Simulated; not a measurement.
```
CELL_PARAMETERS angstrom
      2.93185     0.00000     0.00000
     -1.46593     2.53906     0.00000
      0.00000     0.00000    16.79945
ATOMIC_POSITIONS crystal
  Ag 0.00000 0.00000 0.00040
  Ag 0.66667 0.33333 0.14321
  Ag 0.33333 0.66667 0.28571
  Ag 0.00000 0.00000 0.42822
  Ag 0.66667 0.33333 0.57103
  Ag 0.00000 0.00000 0.71416
  Ag 0.66667 0.33333 0.85727
```

These are PBE (plane waves to 420 eV, PAW) values and carry that method's errors. Spin–orbit coupling is left out. Its k-point mesh 27×27×7, Fermi–Dirac width 0.1 eV.

Problem. Which polytype is this, and how does it compare with the cubic form?

Solution. Ag 7H (hccchhh), stacking ACBACAC, hexagonality 57 %, space group P-3m1 (a stacking that need not occur in nature); +2 meV/atom against 3C, layer spacing over a = 0.8186 (ideal 0.8165).
